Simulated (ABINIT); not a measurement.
# A self-consistent single point of LaCu₂ (P6/mmm, 3 atoms in the cell) with ABINIT

Level of theory: LDA (PW92), PAW (JTH v2.0 LDA PAW) (plane waves; ABINIT).

This input was run:

```
# LaCu2, JTH v2.0 LDA PAW
pp_dirpath "./"
pseudos "La.LDA_PW-JTH.xml, Cu.LDA_PW-JTH.xml"
acell 4.3002897785 4.3002897785 3.8509600000 Angstrom
rprim
         1.0000000000    0.0000000120    0.0000000000
        -0.5000000104    0.8660253978    0.0000000000
         0.0000000000    0.0000000000    1.0000000000
natom 3
ntypat 2
znucl 57 29
typat 1 2 2
xcart
         0.0000000000    0.0000000000    0.0000000000
        -0.0000000297    2.4827734612    1.9254800000
         2.1501448744    1.2413867563    1.9254800000
      Angstrom
ecut 30 Ha
pawecutdg 60 Ha
pawxcdev 0
occopt 3
tsmear 0.00183747
nband 33
kptopt 1
ngkpt 9 9 9
nshiftk 1
shiftk 0 0 0
nstep 100
tolvrs 1.0e-10
prtwf 0
prtden 0
```

Output (repeated stretches shortened):

```
 Symmetries : space group P6/m m m (#191); Bravais hP (primitive hexag.)

 -outvars: echo values of preprocessed input variables --------
            acell      8.1263699734E+00  8.1263699734E+00  7.2772597487E+00 Bohr
             ecut      3.00000000E+01 Hartree
              ixc       -1012
         kptrlatt        9    0    0      0    9    0      0    0    9
          kptrlen      6.54953377E+01
            natom           3
            nband          33
            ngfft          45      45      36
          ngfftdg          60      60      54
             nkpt          60
            nstep         100
             nsym          24
           ntypat           2
           occopt           3
        pawecutdg      6.00000000E+01 Hartree
         pawxcdev           0
            rprim      1.0000000000E+00  1.2000000000E-08  0.0000000000E+00
                      -5.0000001040E-01  8.6602539780E-01  0.0000000000E+00
                       0.0000000000E+00  0.0000000000E+00  1.0000000000E+00
          spgroup         191
           tolvrs      1.00000000E-10
           tsmear      1.83747000E-03 Hartree
            typat      1  2  2
           useylm           1
             xred      0.0000000000E+00  0.0000000000E+00  0.0000000000E+00
                       3.3333333333E-01  6.6666666667E-01  5.0000000000E-01
                       6.6666666667E-01  3.3333333333E-01  5.0000000000E-01
            znucl       57.00000   29.00000

== DATASET  1 ==================================================================

 Real(R)+Recip(G) space primitive vectors, cartesian coordinates (Bohr,Bohr^-1):
 R(1)=  8.1263700  0.0000001  0.0000000  G(1)=  0.1230562  0.0710465  0.0000000
 R(2)= -4.0631851  7.0376428  0.0000000  G(2)= -0.0000000  0.1420930  0.0000000
 R(3)=  0.0000000  0.0000000  7.2772597  G(3)=  0.0000000  0.0000000  0.1374144
 Unit cell volume ucvol=  4.1619005E+02 bohr^3
 Angles (23,13,12)=  9.00000000E+01  9.00000000E+01  1.20000000E+02 degrees

 Coarse grid specifications (used for wave-functions):

 getcut: wavevector=  0.0000  0.0000  0.0000  ngfft=  45  45  36
         ecut(hartree)=     30.000   => boxcut(ratio)=   2.00636

 Fine grid specifications (used for densities):

 getcut: wavevector=  0.0000  0.0000  0.0000  ngfft=  60  60  54
         ecut(hartree)=     60.000   => boxcut(ratio)=   2.11745

   6.69013201E+03                                ecore*ucvol(ha*bohr**3)

_setup2: Arith. and geom. avg. npw (full set) are    3265.645    3265.626

--- !BeginCycle
solver: {iscf: 17, nstep: 100, nline: 4, wfoptalg: 10, }
tolerances: {tolvrs: 1.00E-10, }
...

     iter   Etot(hartree)      deltaE(h)  residm     nres2
 ETOT  1  -424.95815738309    -4.250E+02 2.980E+00 5.508E+02
 ETOT  2  -431.15925752796    -6.201E+00 1.335E+00 7.546E+02
 ETOT  3  -428.82796648342     2.331E+00 2.609E-01 1.348E+02
 ETOT  4  -428.63376057811     1.942E-01 1.348E-01 5.859E+01
 ETOT  5  -428.51729464875     1.165E-01 1.903E-02 3.015E+01
 ETOT  6  -428.40647067577     1.108E-01 2.258E-01 1.559E+00
   [... 16 lines left out ...]
 ETOT 23  -428.40896413100     4.243E-08 4.659E-04 2.913E-07
 ETOT 24  -428.40896413133    -3.308E-10 4.199E-04 8.166E-08
 ETOT 25  -428.40896413116     1.689E-10 7.490E-04 8.253E-09
 ETOT 26  -428.40896413115     1.148E-11 4.220E-04 5.364E-10
 ETOT 27  -428.40896413115    -2.160E-12 4.345E-04 7.732E-11

 At SCF step   27       nres2   =  7.73E-11 < tolvrs=  1.00E-10 =>converged.

 Cartesian components of stress tensor (hartree/bohr^3)
  sigma(1 1)=  1.96222867E-04  sigma(3 2)=  0.00000000E+00
  sigma(2 2)=  1.96222866E-04  sigma(3 1)=  0.00000000E+00
  sigma(3 3)=  1.61296474E-04  sigma(2 1)=  3.44933563E-13

 ----iterations are completed or convergence reached----

 reduced coordinates (array xred) for    3 atoms
       0.000000000000      0.000000000000      0.000000000000
       0.333333333333      0.666666666667      0.500000000000
       0.666666666667      0.333333333333      0.500000000000
 cartesian forces (eV/Angstrom) at end:
    1     -0.00000000000000    -0.00000000000000    -0.00000000000000
    2     -0.00000000000000    -0.00000000000000    -0.00000000000000
    3     -0.00000000000000    -0.00000000000000    -0.00000000000000
 frms,max,avg= 0.0000000E+00 0.0000000E+00   0.000E+00  0.000E+00  0.000E+00 e/A
 length scales=  8.126369973412  8.126369973412  7.277259748697 bohr
              =  4.300289778500  4.300289778500  3.850960000000 angstroms
 Fermi (or HOMO) energy (hartree) =   0.18527   Average Vxc (hartree)=  -0.40166
 Eigenvalues (hartree) for nkpt=  60  k points:
 kpt#   1, nband= 33, wtk=  0.00137, kpt=  0.0000  0.0000  0.0000 (reduced coord)
  -3.93216   -3.93176   -2.38236   -2.38233   -2.38233   -2.38197   -2.38033   -2.38033
  -1.01630   -0.41081   -0.41081   -0.40699   -0.05352    0.04019    0.06262    0.06262
   0.06416    0.06416    0.07084    0.07084    0.08021    0.08491    0.08491    0.19397
   0.19397    0.20409    0.24354    0.24703    0.25749    0.25749    0.26417    0.26417
   0.26659
      occupation numbers for kpt#   1
   2.00000    2.00000    2.00000    2.00000    2.00000    2.00000    2.00000    2.00000
   2.00000    2.00000    2.00000    2.00000    2.00000    2.00000    2.00000    2.00000
   2.00000    2.00000    2.00000    2.00000    2.00000    2.00000    2.00000    0.01746
   0.01746    0.00007    0.00000    0.00000    0.00000    0.00000    0.00000    0.00000
   0.00000
 prteigrs : prtvol=0 or 1, do not print more k-points.

--- !EnergyTerms
comment             : Components of total free energy in Hartree
kinetic             :  3.17861607944888E+01
hartree             :  1.28462444188860E+02
xc                  : -1.58976988342242E+01
Ewald energy        : -2.21068702303790E+02
psp_core            :  1.60747044799917E+01
local_psp           : -3.05090844954588E+02
spherical_terms     : -6.26744039756109E+01
internal            : -4.28408340604872E+02
'-kT*entropy'       : -6.24211680233624E-04
total_energy        : -4.28408964816552E+02
total_energy_eV     : -1.16576007906884E+04
...

-Cartesian components of stress tensor (GPa)         [Pressure= -5.4306E+00 GPa]
- sigma(1 1)=  5.77307509E+00  sigma(3 2)=  0.00000000E+00
- sigma(2 2)=  5.77307505E+00  sigma(3 1)=  0.00000000E+00
- sigma(3 3)=  4.74550530E+00  sigma(2 1)=  1.01482941E-08

 Calculation completed.
```

The run converged in 27 iterations.

The starting cell comes from a database of computed structures (which also holds hypothetical and non-ambient phases and stackings), without a prior relaxation at this level. Spin polarisation is off. With a pressure of about -5 GPa the cell is away from its equilibrium volume at this level.

Cost on one core of a shared machine: roughly 7 min.
